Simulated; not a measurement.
# Pb: thickness series

Consider Pb in the fcc (Cu type) structure (space group Fm-3m, No. 225; a = 4.9909 Å). Axes: x, y, z lie along the cube axes.

Free-standing slabs (1 atom(s) a layer) normal to [111] with 15 Å of vacuum; in-plane cell held at bulk.

Computed with an electronic-structure code, r2SCAN, PAW, cutoff 500 eV, no SOC.

Notes on the quantities. layer's space group: with vacuum; excess energy per area of both faces: slab less bulk energy over the cell's area: twice a surface energy; uncertain by up to 0.1 J/m².

```csv
variant,layer's space group,thickness between the outermost nuclei,excess energy per area of both faces,shortest interatomic distance
base,–,–,–,3.529 Å
1 layer,P6/mmm (No. 191),–,–,3.529 Å
2 layers,P-3m1 (No. 164),2.59 Å,0.42 J/m²,3.293 Å
3 layers,P-3m1 (No. 164),5.46 Å,0.74 J/m²,3.405 Å
4 layers,P-3m1 (No. 164),8.46 Å,(withheld),(withheld)
5 layers,P-3m1 (No. 164),11.16 Å,0.6 J/m²,3.359 Å
6 layers,P-3m1 (No. 164),14.32 Å,0.6 J/m²,3.405 Å
7 layers,P-3m1 (No. 164),16.95 Å,0.6 J/m²,3.356 Å
```

Problem. Some entries are withheld; estimate them.

Solution. 
- 4 layers, excess energy per area of both faces: 0.54 J/m²
- 4 layers, shortest interatomic distance: 3.419 Å

The excess energy carries the mismatch between the slab's and the bulk's meshes. Whether these cells are dynamically stable was not tested.
